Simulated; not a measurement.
Starting geometry of a relaxation of a model of amorphous Si₄₆Ge₁₂H₈, as a machine-learned potential (CHGNet) and a short ab initio anneal left it, thermal displacements included (the thermostat lags, so the frame can be far hotter than the set 300 K). It is a model cell: composition and starting density were chosen by hand, and all elements were melted together.

```
Ge6H4Si23
1.0
   11.76025     0.00000     0.00000
    0.00000    11.76025     0.00000
    0.00000     0.00000    11.76025
Si Ge H
46 12 8
Cartesian
  2.79340   0.59662   8.80652
 10.14590   6.66669   8.47017
 11.43841   9.64278   6.26378
  0.10540   0.05892   8.59504
  7.66858   6.18366   6.43848
  6.82382   5.17882  10.24525
  7.35341   3.51152   6.93141
  3.07287   9.79186   5.63245
  4.74471  10.80228   9.48943
  7.67385   0.59383   9.90433
  3.17835   7.66398  10.67776
  2.96572   4.68171   9.73907
  1.19780   9.44757   8.64885
  0.78996  10.03732   0.69358
 11.55740   7.81077   0.22636
  2.28545   8.16965   7.17955
  9.56786   9.56086   7.38377
 11.20462   8.46256   9.71726
  7.89923   6.89044   8.80453
  5.95768   8.09153   6.45492
  7.69787  10.78751   8.26255
  9.20117  11.15172  11.56452
  6.72596   7.48960  11.10992
  8.94932   7.91663   5.11622
  1.78184  10.83237   3.96290
  7.05908  10.19021   2.25509
  6.45506   8.72153   9.03741
  5.38142   2.28266   6.57829
  4.54017   8.25839   4.56475
  4.41944   4.81404   6.52581
 10.96370   3.22268   8.59951
  4.87099   8.98895   2.36899
 11.56769   5.67292   6.75773
  4.11709  11.17225   7.17160
 10.06717  10.56081   9.44652
  4.39522   7.60136   8.76441
  1.01778   7.24257   5.37076
 11.10056  10.58776   3.98106
  4.67742   7.22146   0.68984
  7.49923   9.54990   4.56412
  3.15061   6.17233   4.66693
 11.37997   1.51865   6.81129
  0.58279   5.16143   8.88803
  5.18246   5.41051   8.64101
  8.27968   9.00864   0.63875
  9.84252   7.31216   1.61293
  2.65332   2.38869  10.86664
  2.44569   8.77259   2.38038
  1.26545   5.94642  11.15249
  2.86685   3.01971   8.04742
 11.08291  11.69335   1.68548
  5.36698   1.26039  10.45707
 10.93741   7.98049   3.65196
  6.41493  11.46115   6.33158
 11.73737   1.67065  10.48748
  9.12478  11.48036   5.45182
  2.47795  10.10900  10.71823
  8.48130   3.16891   9.01475
  5.16723   5.84864   1.15323
  7.34784  11.74263   2.30954
  2.15278   0.55825   4.36876
  5.09889   2.52851   5.17232
  9.92229   1.65244   6.24315
  0.35975   1.19113   5.55198
 10.56150   4.73794   6.12851
  3.06129   5.27548   3.48594
```

Calculation: PBE, scalar-relativistic without spin-orbit coupling (plane waves to 420 eV, PAW). Sampling: one k-point at (1/4, 1/4, 1/4); Fermi-Dirac width 0.05 eV; no spin polarisation. The cell may change its volume, not its shape.

Neighbours within Si-Si 2.68 Å, Si-Ge 2.80 Å, Si-H 1.74 Å, Ge-Ge 2.85 Å, Ge-H 1.81 Å, H-H 0.90 Å count as bonded.

Task: What does the relaxation do?

Result: The energy falls by 207 meV/atom in 73 steps, and the largest force component goes from 2.22 to 0.026 eV/Å. Self-consistency was reached. The volume changes by -7.7 %, to 1502.0 Å³ (the energy change holds a step of up to some meV/atom where a fresh plane-wave basis is taken at the new cell). Stress components of up to 0.5 GPa stay. Mean coordination at one set of cut-offs (metal atoms count anions alone where O, N, F or Cl are present): Si 3.74 to 4.11, Ge 3.17 to 3.92, H 1.00 to 1.00. A later run seeded with moments lost them.

Task: How do the atoms move (Å, apart from the cell's own change and a common shift)?

Result: 
```json
[
 {"atom": "Si5", "dx": "0.03", "dy": "-1.78", "dz": "-0.89"},
 {"atom": "Ge52", "dx": "-0.26", "dy": "-0.42", "dz": "1.70"},
 {"atom": "Si19", "dx": "0.04", "dy": "-0.77", "dz": "-1.56"},
 {"atom": "Si24", "dx": "0.66", "dy": "-0.74", "dz": "-1.34"},
 {"atom": "H64", "dx": "-1.03", "dy": "0.96", "dz": "0.26"},
 {"atom": "Si21", "dx": "-0.28", "dy": "1.24", "dz": "0.35"},
 {"atom": "Si34", "dx": "0.99", "dy": "-0.26", "dz": "0.82"},
 {"atom": "H62", "dx": "-0.92", "dy": "-0.36", "dz": "-0.84"},
 {"atom": "Si3", "dx": "0.26", "dy": "0.52", "dz": "-1.14"},
 {"atom": "Ge53", "dx": "1.16", "dy": "-0.10", "dz": "0.43"},
 {"atom": "Si10", "dx": "-0.43", "dy": "0.73", "dz": "0.89"},
 {"atom": "Si38", "dx": "-0.82", "dy": "-0.27", "dz": "-0.85"},
 {"atom": "Si9", "dx": "-0.69", "dy": "0.77", "dz": "0.60"},
 {"atom": "Ge50", "dx": "-0.53", "dy": "-0.31", "dz": "-1.01"},
 {"atom": "Si28", "dx": "-0.91", "dy": "0.03", "dz": "-0.74"},
 {"atom": "Si7", "dx": "0.58", "dy": "-0.94", "dz": "0.33"},
 {"atom": "Si2", "dx": "-0.14", "dy": "0.65", "dz": "-0.85"},
 {"atom": "Si12", "dx": "-0.05", "dy": "-0.82", "dz": "-0.56"},
 {"atom": "Si30", "dx": "0.89", "dy": "-0.32", "dz": "-0.30"},
 {"atom": "Si46", "dx": "-0.07", "dy": "0.97", "dz": "0.05"},
 {"atom": "Ge54", "dx": "-0.04", "dy": "0.94", "dz": "-0.13"},
 {"atom": "Si37", "dx": "0.57", "dy": "-0.61", "dz": "0.44"},
 {"atom": "H63", "dx": "-0.61", "dy": "0.19", "dz": "0.67"},
 {"atom": "Si6", "dx": "0.32", "dy": "0.42", "dz": "-0.76"},
 {"atom": "H60", "dx": "-0.66", "dy": "-0.29", "dz": "0.52"},
 {"atom": "Si20", "dx": "0.82", "dy": "-0.05", "dz": "-0.12"},
 {"atom": "Si40", "dx": "0.67", "dy": "-0.48", "dz": "-0.03"},
 {"atom": "Si8", "dx": "0.62", "dy": "0.12", "dz": "0.49"},
 {"atom": "Si31", "dx": "0.03", "dy": "-0.07", "dz": "0.75"},
 {"atom": "Si25", "dx": "0.36", "dy": "0.16", "dz": "0.62"},
 {"atom": "Si17", "dx": "0.43", "dy": "0.13", "dz": "-0.58"},
 {"atom": "Si41", "dx": "0.58", "dy": "-0.28", "dz": "0.33"},
 {"atom": "Si42", "dx": "0.28", "dy": "0.52", "dz": "0.41"},
 {"atom": "Ge48", "dx": "-0.27", "dy": "0.58", "dz": "0.32"},
 {"atom": "Si35", "dx": "-0.47", "dy": "0.25", "dz": "-0.43"},
 {"atom": "Si18", "dx": "-0.67", "dy": "0.08", "dz": "-0.09"},
 {"atom": "H65", "dx": "0.45", "dy": "-0.22", "dz": "0.45"},
 {"atom": "Ge58", "dx": "-0.09", "dy": "0.18", "dz": "0.64"},
 {"atom": "Ge51", "dx": "-0.10", "dy": "0.26", "dz": "-0.59"},
 {"atom": "Si43", "dx": "0.19", "dy": "-0.14", "dz": "0.58"},
 {"atom": "Si27", "dx": "-0.45", "dy": "-0.01", "dz": "-0.43"},
 {"atom": "Si1", "dx": "-0.46", "dy": "0.40", "dz": "0.04"},
 {"atom": "Ge49", "dx": "-0.06", "dy": "-0.01", "dz": "0.60"},
 {"atom": "Ge55", "dx": "0.42", "dy": "-0.21", "dz": "0.35"},
 {"atom": "H66", "dx": "0.52", "dy": "0.12", "dz": "0.06"},
 {"atom": "Si33", "dx": "0.18", "dy": "0.03", "dz": "0.50"},
 {"atom": "Si26", "dx": "-0.31", "dy": "-0.26", "dz": "0.33"},
 {"atom": "Si45", "dx": "-0.31", "dy": "0.40", "dz": "-0.11"},
 {"atom": "Si29", "dx": "0.26", "dy": "-0.20", "dz": "0.37"},
 {"atom": "Si36", "dx": "-0.38", "dy": "-0.27", "dz": "-0.02"},
 {"atom": "Si23", "dx": "0.10", "dy": "0.31", "dz": "-0.33"},
 {"atom": "Ge47", "dx": "0.31", "dy": "-0.12", "dz": "0.28"},
 {"atom": "Si32", "dx": "-0.20", "dy": "-0.31", "dz": "0.20"},
 {"atom": "Si44", "dx": "-0.27", "dy": "-0.30", "dz": "-0.11"},
 {"atom": "Si22", "dx": "-0.22", "dy": "0.29", "dz": "-0.18"},
 {"atom": "Si11", "dx": "-0.08", "dy": "-0.23", "dz": "0.28"},
 {"atom": "Si13", "dx": "-0.33", "dy": "0.02", "dz": "0.13"},
 {"atom": "Si39", "dx": "0.34", "dy": "-0.01", "dz": "-0.08"},
 {"atom": "Ge56", "dx": "-0.01", "dy": "-0.03", "dz": "-0.33"},
 {"atom": "Ge57", "dx": "-0.06", "dy": "-0.30", "dz": "-0.03"},
 {"atom": "Si15", "dx": "-0.11", "dy": "0.12", "dz": "-0.20"},
 {"atom": "H61", "dx": "0.15", "dy": "0.17", "dz": "-0.07"},
 {"atom": "H59", "dx": "0.08", "dy": "-0.12", "dz": "-0.16"},
 {"atom": "Si16", "dx": "0.06", "dy": "0.15", "dz": "0.12"},
 {"atom": "Si4", "dx": "-0.04", "dy": "-0.07", "dz": "-0.08"},
 {"atom": "Si14", "dx": "-0.01", "dy": "-0.03", "dz": "0.03"}
]
```
